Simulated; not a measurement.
SiC (wurtzite, 2H), prismatic {10-10} plane, cut in the gap of 1.79 Å between CSi and CSi layers, slip along 1/3<11-20>. One fault in a tilted periodic cell of 12 layers (16.066 Å high, held); atoms relax along the normal alone, which with the held height raises the peaks somewhat. Slip vector 3.092 Å long. k-points: Γ-centred 8×5×2 mesh; occupations: Fermi-Dirac, 0.050 eV; spin polarisation not allowed. Scalar-relativistic, no spin-orbit coupling.

Problem. What is the computed shape of the fault-energy line (peak, inner minima, steepest slope) (PBE run with an electronic-structure code)?

Solution. 
- highest fault energy on the line: 3940 mJ/m² at 0.50 of the slip
- inner minima (faults that can rest on this line): none on the points computed
- steepest rise (ideal shear stress of rigid slip, from neighbouring points): 41 GPa
- pressure of the held cell at the peak: -0.73 GPa
(fraction of slip, γ (mJ/m²)): (0.000, 0); (0.083, 213); (0.167, 829); (0.250, 1763); (0.333, 2815); (0.417, 3643); (0.500, 3945); (0.583, 3643); (0.667, 2815); (0.750, 1763); (0.833, 829); (0.917, 213)
